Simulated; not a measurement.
Data:

```
ZnS
1.0
    0.05357     2.67832     2.67832
    2.67832     0.05357     2.67832
    2.73189     2.73189     0.00000
Zn S
1 1
Cartesian
  0.00000   0.00000   0.01977
  1.36594   1.36594   1.31939
```

No spin polarisation.

All numbers come from PBEsol/PAW, spin-orbit coupling left out. k-mesh 11×11×11 (Γ-centred); smearing 0.05 eV (Fermi–Dirac).

Q: Predict the band gap and valence-band top at Γ.

A: Band gap: 1.95 eV
Valence-band top at Γ (three highest levels, from the VBM): 0.00, -0.12, -0.22 eV

The cells carry an imposed strain or load. No phonon test of stability was made. The cell was made from ZnS in the zinc blende structure (space group F-43m, No. 216) by this change: tensor shear ε_xy = +2.00 %.
